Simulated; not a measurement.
# PbS: uniaxial strain ε_yy = −0.23 %

Consider PbS (space group Cmcm, No. 63; a = 4.129 Å, b = 11.735 Å, c = 4.259 Å; a cell from a computed database, its experimental status unchecked; Pb and S form an extended bonded network, not molecules). Axes: x, y, z lie along a, b, c of the conventional cell.

It is then changed as follows: uniaxial strain ε_yy = −0.23 %, all other strain components held at zero; the atoms relax in the strained cell.

All numbers come from r2SCAN+rVV10, scalar-relativistic without spin-orbit coupling. Settings: 9×9×8 k-points, 0.05 eV Fermi–Dirac smearing.

Volume per atom: 25.74 Å³ (base 25.80 Å³)
Shortest interatomic distance: 2.682 Å (base 2.682 Å)
Energy relative to the base (free energy F): 0.0 meV/atom
Pressure (mean of the normal stresses, compression positive): 0.07 GPa (base 0.00 GPa)
Band gap: 1.35 eV (base 1.34 eV)
Gap character: indirect, k = (0.444, -0.444, 3/8) in the run's primitive reciprocal basis → a point near Y on the line Y–C_0 (base indirect, k = (0.444, -0.444, 3/8) in the run's primitive reciprocal basis → a point near Y on the same line)
Width of the top valence band: 2.19 eV (base 2.19 eV)
Stress (xx, yy, zz, yz, xz, xy; compression positive): (0.02, 0.13, 0.05, 0.00, 0.00, 0.00) GPa

Final structure:

```xyz
4
Lattice="2.0647 -5.8540 0.0000 2.0647 5.8540 0.0000 0.0000 0.0000 4.2592" Properties=species:S:1:pos:R:3 pbc="T T T"
Pb     2.0647    -4.3617     3.1944
Pb     2.0647     4.3617     1.0648
S      2.0647    -1.6802     3.1944
S      2.0647     1.6802     1.0648
```

Spin-orbit coupling, missing from the scalar runs, can matter with Pb. No phonon test of stability was made. This is not the structure that PbS has at room temperature and ambient pressure.
